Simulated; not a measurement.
Formation energy of N_i in Cu3N (Pm-3m): levels of theory

Subject: the formation energy of N_i in Cu3N (Pm-3m). Reaction: 8 Cu3N (Pm-3m) + 1/2 N2 (gas) → cell A.

A: a supercell of 32 sites of Cu3N (Pm-3m) with N off the lattice sites (12 Cu at 2.64 Å); run without spin at all levels, so magnetic states, which may well lie lower for a nitrogen atom with an open p shell in so wide a cage, weren't tried.

The program with PAW potentials; structures come from PBE relaxations, nuclei static, no net charge. The program runs with its default PAW set. Other levels take these structures. The lattices are those relaxed with PBE, so at other levels the solids can be strained, which adds to the spread. Larger cells are relaxed from a start prepared with the learned potential CHGNet, on a coarser mesh till forces fall under 0.03 eV/Å, which some starts already meet. Only the level PBE+D3(BJ) holds a dispersion term. No Hubbard U is applied. Mesh and cell size may move defect energies by 0.1 eV or more. The value holds for the reservoirs listed; other chemical potentials shift it. Cell A has symmetry Pm-3m within 0.02 Å and got no random move, so less symmetric positions, which may lie lower, weren't tried.

| Level | value (eV) |
|---|---|
| PBE | 4.26 |
| PBE+D3(BJ) | 3.87 |
| LDA | ? |
| PBEsol | ? |
| RPBE | 4.50 |

Question: What belongs in the gaps?

Answer: 
- LDA, value (eV): 3.84
- PBEsol, value (eV): 3.97

The levels shown span 0.66 eV, from LDA (3.84) to RPBE (4.50).
